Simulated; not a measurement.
Start of a relaxation of Mg-slab on GaN-ML (a run towards one local minimum of the spacing) (with Ga/N of the lower layer towards Mg of the upper; GaN-ML a predicted or substrate-bound sheet, here free; layers strained to one cell):

```
CELL_PARAMETERS angstrom
      3.20705     0.00000     0.00000
     -1.60352     2.77738     0.00000
      0.00000     0.00000    28.78000
ATOMIC_POSITIONS crystal
  Ga 0.33333 0.66667 0.31272
  N  0.66666 0.33333 0.31272
  Mg 0.66666 0.33333 0.42043
  Mg 0.33333 0.66667 0.50938
  Mg 0.66666 0.33333 0.59833
  Mg 0.33333 0.66667 0.68728
```

Level of theory: PBE (plane waves to 420 eV, PAW). Scalar-relativistic, without spin–orbit coupling. Its k-point mesh 15×15×1, Fermi–Dirac width 0.05 eV. A dipole correction is on.

No dispersion term is included. Held fixed: the whole cell; x and y of atoms 5, 6 are held; free forces relaxed under 0.012 eV/Å.

Question: What does it relax into, and how much energy is released?

Answer: The energy falls by 0.066 eV, and the end has space group P3m1, which the start had and the run cannot lower; the largest move of an atom within the cell is 0.373 Å (Ga1).

```
CELL_PARAMETERS angstrom
      3.20705     0.00000     0.00000
     -1.60352     2.77738     0.00000
      0.00000     0.00000    28.78000
ATOMIC_POSITIONS crystal
  Ga 0.33333 0.66667 0.32569
  N  0.66667 0.33333 0.32283
  Mg 0.66667 0.33333 0.41225
  Mg 0.33333 0.66667 0.50274
  Mg 0.66667 0.33333 0.59287
  Mg 0.33333 0.66667 0.68448
```
